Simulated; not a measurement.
GaP in the zinc blende type, held in plane at the (001) lattices named and relaxed along the normal at PBE; compressive side. Left out are strains over 5 %, unequal in-plane strains and gaps under 0.1 eV.

Methods: PBE (plane waves to 420 eV, PAW); HSE06 with spin-orbit coupling (plane waves to 420 eV, PAW). Geometries and values that name no level are of the first. Values not marked SOC have no spin–orbit coupling; PBE gaps are too small against experiment. HSE06 ran on meshes of its own (5×5×3, 4×4×3); its edges and gaps are taken over the mesh and over extra points off it, mostly where PBE has its edges.

```
in-plane lattice of  in-plane strain (%)  HSE06+SOC gap (eV)
-------------------  -------------------  ------------------
Si -3 %                           -3.610                1.88
GaP -3 %                          -2.990                1.95
Si -2 %                           -2.610                2.00
GaP -2 %                          -1.990                2.07
Si -1 %                           -1.620                2.11
GaP -1 %                         -0.9900            withheld
Si                               -0.6300                2.22
```

Q: Fit y = a + b x to the rows shown by least squares, with x the second column and y the third, and predict the withheld row.

A: The fit gives a = 2.295 and b = 0.114, with a root-mean-square miss of 0.003 on the rows shown. At x = -0.9900 it predicts 2.18; the run gives 2.18, a miss of 0.00.
